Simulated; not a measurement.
Here is the system:

```
CELL_PARAMETERS angstrom
      3.70634     0.00000     0.00000
      0.00000     3.70634     0.00000
      0.00000     0.00000     6.09612
ATOMIC_POSITIONS crystal
  Bi 0.00000 0.50000 0.78744
  Bi 0.50000 0.00000 0.21256
  O  0.00000 0.00000 0.00000
  O  0.50000 0.50000 0.00000
  F  0.50000 0.00000 0.64926
  F  0.00000 0.50000 0.35074
```

No spin polarisation.

Computed with PBEsol (PAW, spin-orbit coupling left out). k-mesh 9×9×6 (Γ-centred); smearing 0.05 eV (Fermi–Dirac).

Q: Predict the electron mass and gap character.

A: 
- Electron mass: 0.86 mₑ along k, 0.41 mₑ across (at Z)
- Gap character: direct at Z

Spin-orbit coupling, missing from the scalar runs, can matter with Bi. Load acts through the strain it causes; cell and atoms are relaxed under it. Masses are band curvatures over ±0.01 Å⁻¹ around the edge. Along k means along the line from Γ to the band edge. Whether these cells are dynamically stable was not tested. The cell was made from BiOF (space group P4/nmm, No. 129) by this change: pressure 3 GPa.
